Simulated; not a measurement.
CH4 on the (0001) surface of corundum (every outer O closed by H; a constructed slab, bottom: 3 O), one in a cell of 20 Å², energies for each. Energies are against CH4(g), without zero-point or thermal terms; each row is named by its start (#2, #3: further inequivalent places of a kind).

Host crystal: corundum, with a band gap (PBE, scalar-relativistic without spin-orbit coupling).

All values below come from PBE with D3(BJ) dispersion (plane waves to 420 eV, PAW).

Slab: 29 atoms counting the CH4; 8.3 Å thick at the start with caps and adatoms under the adsorbate (thin: gaps and levels are the slab's own); k 5x5x1, smearing 0.01 eV, dipole-corrected; 11 atoms held, the rest relaxed; each run with such symmetry as its start has; no spin, no spin-orbit, no U.

A negative adsorption energy means that the adsorbate is more stable on the surface than in its reference. Starts that drift may end in the same place. Heights count from the host atoms within 0.3 Å of the top one.

```
starting site  E_ads (eV)  height (Å)  nearest host atom (Å)                     bonded to  change of the vacuum step (eV)  lateral drift (Å)
-------------  ----------  ----------  ---------------------  ----------------------------  ------------------------------  -----------------
top H               -0.21        2.38                 H 2.40  none within bonding distance                           -0.25                0.4
top H #2            -0.21        2.35                 H 2.63  none within bonding distance                           -0.17                1.1
top H #3            -0.21        2.27                 H 2.59  none within bonding distance                           -0.03                1.1
```
